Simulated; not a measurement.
# Response to strain in CsPbBr3

Take CsPbBr$_{3}$ in the cubic perovskite structure (space group Pm-3m, No. 221; a = 5.872 Å) as the base. Axes: x, y, z lie along the cube axes.

Strains are applied to the cell and any free atomic positions relax.

Method: PBEsol, no spin-orbit coupling.

Notes on the quantities. energy relative to the base: free energy F.

```
change                       band gap  energy relative to the base  volume per atom
---------------------------  --------  ---------------------------  ---------------
base                          1.43 eV                   0 meV/atom         40.50 Å³
tensor shear ε_xy = +0.33 %         ?                 0.0 meV/atom         40.49 Å³
tensor shear ε_xy = +2.00 %   1.37 eV                +0.8 meV/atom         40.48 Å³
tensor shear ε_xy = +0.67 %   1.41 eV                +0.1 meV/atom         40.49 Å³
tensor shear ε_xy = +1.67 %   1.38 eV                +0.6 meV/atom         40.48 Å³
tensor shear ε_xy = +1.00 %   1.40 eV                +0.2 meV/atom         40.49 Å³
tensor shear ε_xy = +1.33 %   1.39 eV                +0.4 meV/atom         40.49 Å³
```

Some entries are withheld; estimate them.


- tensor shear ε_xy = +0.33 %, band gap: 1.42 eV

Spin-orbit coupling, missing from the scalar runs, can matter with Pb. Stability against distortions was not tested. Many cubic perovskites are stable only at high temperature; tilts and polar distortions were not tested. This is not the structure that CsPbBr3 has at room temperature and ambient pressure.
